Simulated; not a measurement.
**Defect calculation: Mo on the Ta site (Mo_Ta) in epsilon TaN**

These are PBE, PAW (plane waves to 420 eV) values and carry that method's errors. Cell: 72 sites, 2×2×3 repeats of a cell of 6 atoms; final energies on a 4×4×4 Γ-centred mesh. The relaxation kept the symmetry of the starting site. Site at the start: the Ta(2) site. These values are not converged in cell size to better than tenths of an eV.  Spin–orbit coupling is left out, which matters for these heavy elements. Each state is the lowest found from its start.

Formation energies E_f are those of the neutral cell. Chemical conditions: N-richest allowed (Δμ(Ta) = -1.66 eV, Δμ(Mo) = -0.13 eV, bounded by Ta3N5 (Cmcm), MoN (P6_3mc); only phases computed here count, gases as isolated molecules at 0 K). Reference phases: Mo: bcc Mo, Ta: bcc Ta.

```json
[
 {"charge": "0", "moment (μB)": "quenched", "point group": "C3h", "largest move off a lattice site (Å)": "0.02", "E_f, N-richest allowed (eV)": "0.82", "above the lowest spin state (eV)": "0.00"},
 {"charge": "0", "moment (μB)": "quenched", "point group": "C3h", "largest move off a lattice site (Å)": "0.02", "E_f, N-richest allowed (eV)": "0.82", "above the lowest spin state (eV)": "0.00"}
]
```

Point groups are those of the whole cell at tolerances of 0.03 and 0.1 Å ("near" where only the looser one holds); none is given for unsettled states.

Starting moments that weren't kept: charge 0 began with 1 μB and ended with 0.0; charge 0 began with 3 μB and ended with 0.0.

Flagged in the runs: a host that isn't quite at rest in this cell.

All states together cost around 4 core-hours (rough).
